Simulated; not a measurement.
Start of a relaxation of Zn(O,S) alloy cell Zn8O5S3 (wurtzite start), prepared with a machine-learned potential:

```yaml
crystal:
  lattice:
    - [7.00134, 0.00227, 0.00085]
    - [-3.49870, 6.06448, -0.00085]
    - [0.00139, -0.00080, 11.33266]
  atoms:
    - { symbol: Zn, position: [0.20000, 0.35035, 0.98034] }
    - { symbol: Zn, position: [0.14965, 0.30000, 0.48034] }
    - { symbol: Zn, position: [0.19760, 0.85144, 0.00279] }
    - { symbol: Zn, position: [0.18287, 0.86688, 0.52059] }
    - { symbol: Zn, position: [0.63312, 0.31713, 0.02059] }
    - { symbol: Zn, position: [0.64856, 0.30239, 0.50279] }
    - { symbol: Zn, position: [0.63609, 0.81798, 0.01294] }
    - { symbol: Zn, position: [0.68202, 0.86391, 0.51294] }
    - { symbol: Zn, position: [0.34480, 0.14443, 0.25992] }
    - { symbol: Zn, position: [0.35557, 0.15520, 0.75992] }
    - { symbol: Zn, position: [0.34666, 0.69788, 0.23455] }
    - { symbol: Zn, position: [0.35098, 0.69997, 0.75687] }
    - { symbol: Zn, position: [0.80003, 0.14902, 0.25687] }
    - { symbol: Zn, position: [0.80212, 0.15334, 0.73455] }
    - { symbol: Zn, position: [0.83799, 0.66999, 0.22779] }
    - { symbol: Zn, position: [0.83001, 0.66201, 0.72779] }
    - { symbol: S, position: [0.16463, 0.32484, 0.18883] }
    - { symbol: S, position: [0.17516, 0.33537, 0.68883] }
    - { symbol: O, position: [0.17176, 0.84141, 0.18135] }
    - { symbol: O, position: [0.17363, 0.84053, 0.69817] }
    - { symbol: O, position: [0.65947, 0.32637, 0.19817] }
    - { symbol: O, position: [0.65859, 0.32824, 0.68135] }
    - { symbol: O, position: [0.66812, 0.83651, 0.18989] }
    - { symbol: O, position: [0.66349, 0.83188, 0.68989] }
    - { symbol: O, position: [0.33635, 0.16065, 0.43826] }
    - { symbol: O, position: [0.33935, 0.16365, 0.93826] }
    - { symbol: S, position: [0.33239, 0.67141, 0.43801] }
    - { symbol: O, position: [0.33753, 0.67754, 0.93715] }
    - { symbol: O, position: [0.82246, 0.16247, 0.43715] }
    - { symbol: S, position: [0.82859, 0.16761, 0.93801] }
    - { symbol: S, position: [0.83502, 0.66463, 0.43652] }
    - { symbol: S, position: [0.83537, 0.66498, 0.93652] }
```

Method: PBE (plane waves to 420 eV, PAW). No spin–orbit coupling. Its k-point mesh 4×4×2, Fermi–Dirac width 0.01 eV.

Held fixed: nothing of the cell; free forces relaxed under 0.03 eV/Å.

Q: What does it relax into, and how much energy is released?

A: The energy falls by 0.093 eV, and the end has space group Cc, which the start had and the run cannot lower.

```yaml
crystal:
  lattice:
    - [6.98534, -0.01938, -0.00055]
    - [-3.50945, 6.03979, 0.00055]
    - [-0.00089, 0.00051, 11.34040]
  atoms:
    - { symbol: Zn, position: [0.19504, 0.34598, 0.97950] }
    - { symbol: Zn, position: [0.15402, 0.30496, 0.47950] }
    - { symbol: Zn, position: [0.19091, 0.84699, 0.00179] }
    - { symbol: Zn, position: [0.18564, 0.86769, 0.52351] }
    - { symbol: Zn, position: [0.63231, 0.31436, 0.02351] }
    - { symbol: Zn, position: [0.65301, 0.30909, 0.50179] }
    - { symbol: Zn, position: [0.63867, 0.82072, 0.01179] }
    - { symbol: Zn, position: [0.67928, 0.86133, 0.51179] }
    - { symbol: Zn, position: [0.34267, 0.14447, 0.26186] }
    - { symbol: Zn, position: [0.35553, 0.15733, 0.76186] }
    - { symbol: Zn, position: [0.34409, 0.69506, 0.23536] }
    - { symbol: Zn, position: [0.35068, 0.69545, 0.75653] }
    - { symbol: Zn, position: [0.80455, 0.14932, 0.25653] }
    - { symbol: Zn, position: [0.80494, 0.15591, 0.73536] }
    - { symbol: Zn, position: [0.83810, 0.67151, 0.23009] }
    - { symbol: Zn, position: [0.82849, 0.66190, 0.73009] }
    - { symbol: S, position: [0.16786, 0.32480, 0.18580] }
    - { symbol: S, position: [0.17520, 0.33214, 0.68580] }
    - { symbol: O, position: [0.17397, 0.84035, 0.18048] }
    - { symbol: O, position: [0.17577, 0.84080, 0.69898] }
    - { symbol: O, position: [0.65920, 0.32423, 0.19898] }
    - { symbol: O, position: [0.65965, 0.32603, 0.68048] }
    - { symbol: O, position: [0.66519, 0.83437, 0.18776] }
    - { symbol: O, position: [0.66563, 0.83481, 0.68776] }
    - { symbol: O, position: [0.33673, 0.16129, 0.43970] }
    - { symbol: O, position: [0.33871, 0.16327, 0.93970] }
    - { symbol: S, position: [0.33326, 0.67798, 0.43614] }
    - { symbol: O, position: [0.33579, 0.67419, 0.93743] }
    - { symbol: O, position: [0.82581, 0.16421, 0.43743] }
    - { symbol: S, position: [0.82202, 0.16674, 0.93614] }
    - { symbol: S, position: [0.83997, 0.67269, 0.43729] }
    - { symbol: S, position: [0.82731, 0.66003, 0.93729] }
```
